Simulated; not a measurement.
Base system: Au in the fcc (Cu type) structure (space group Fm-3m, No. 225; relaxed with 0.1 eV smearing).

```
CELL_PARAMETERS angstrom
      0.00000     2.02383     2.02383
      2.02383     0.00000     2.02383
      2.02383     2.02383     0.00000
ATOMIC_POSITIONS crystal
  Au 0.00000 0.00000 0.00000
```

Cartesian axes are those of the cell as printed.

All numbers come from LDA, PAW, 420 eV (scalar-relativistic without spin-orbit coupling).

Strains are applied to the cell and any free atomic positions relax.

One change was made to it. Results:

```json
[
 {"quantity": "energy relative to the base (free energy F)", "base": "0 meV/atom", "after": "+1.1 meV/atom"},
 {"quantity": "shortest interatomic distance", "base": "2.862 Å", "after": "2.830 Å"}
]
```

Task: Name the change that was made.
(A) tensor shear ε_xy = +1.14 %
(B) tensor shear ε_xy = +0.29 %
(C) tensor shear ε_xy = +2.00 %

Result: A, tensor shear ε_xy = +1.14 %. For comparison, the shortest interatomic distance in the other runs: tensor shear ε_xy = +2.00 % gives 2.805 Å; tensor shear ε_xy = +0.29 % gives 2.854 Å.

Whether these cells are dynamically stable was not tested.
